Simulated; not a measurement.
Take VBiO$_{4}$ (space group I4_1/a, No. 88; a = 5.1660 Å, c = 11.7795 Å) as the base.

(Cell as relaxed with PBE.)

Levels (PAW, earlier PAW set): PBE (420 eV, without spin-orbit coupling); r2SCAN (500 eV, no spin-orbit coupling).

Each level relaxes its own structure.

```tsv
base	PBE	r2SCAN
volume per atom	13.10 Å³	12.70 Å³
lattice parameter a	5.166 Å	5.121 Å
band gap	2.26 eV	2.48 eV
```

Now apply this change: a hydrostatic pressure of 30 GPa.

```
quantity                 PBE  r2SCAN
-------------------  -------  ------
lattice parameter a  4.931 Å       …
c/a ratio              2.215       …
```

Problem. What does r2SCAN give?

Solution. 
- lattice parameter a, r2SCAN: 4.907 Å
- c/a ratio, r2SCAN: 2.209

PBE's lattice parameter a lies 0.0245 Å above r2SCAN's (0.5 %); PBE's c/a ratio lies 0.0052 above r2SCAN's. Neither level is exact; r2SCAN is the comparison here, not a measurement.

Spin-orbit coupling, missing from the scalar runs, can matter with Bi. Load acts through the strain it causes; cell and atoms are relaxed under it. Stability against distortions was not tested. Competing high-pressure phases were not computed. Trial moments on V died away for the base, as expected for V⁵⁺ with its empty d shell, so the final runs are not spin-polarised.
